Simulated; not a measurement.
**SnO under a change: Sn → Rh**

Start from SnO in the litharge type structure (space group P4/nmm, No. 129; a = 3.793 Å, c = 4.765 Å; layered, stacked along the Cartesian z axis).

It is then changed as follows: every Sn is replaced by Rh; the structure is relaxed again.

Calculations: r2SCAN+rVV10 (PAW; 500 eV plane waves; scalar-relativistic without spin-orbit coupling). Γ-centred 14×14×12 mesh, Fermi–Dirac width 0.05 eV, for the changed cell.

```yaml
volume_per_atom: 11.15 Å³ (base 17.14 Å³)
density: 8.86 g/cm³ (base 6.52 g/cm³)
c/a ratio: 1.149 (base 1.256)
space_group: P4/nmm (No. 129) (base P4/nmm (No. 129))
shortest_interatomic_distance: 206.9 pm (base 221.6 pm)
band_gap: zero (base 0.01 eV, indirect)
```

Final structure:

```yaml
crystal:
  lattice:
    - [3.38570, 0.00000, 0.00000]
    - [0.00000, 3.38570, 0.00000]
    - [0.00000, 0.00000, 3.88970]
  atoms:
    - { symbol: Rh, position: [0.50000, 0.00000, 0.30560] }
    - { symbol: Rh, position: [0.00000, 0.50000, 0.69440] }
    - { symbol: O, position: [0.00000, 0.00000, 0.00000] }
    - { symbol: O, position: [0.50000, 0.50000, 0.00000] }
```

Whether these cells are dynamically stable was not tested. As relaxed here, RhO is a hypothetical phase, not in the database extracts checked. No Hubbard U is applied, and correlation can decide whether such a compound is a metal. All final runs are without spin polarisation. The very small gap of SnO can change with the level of theory.
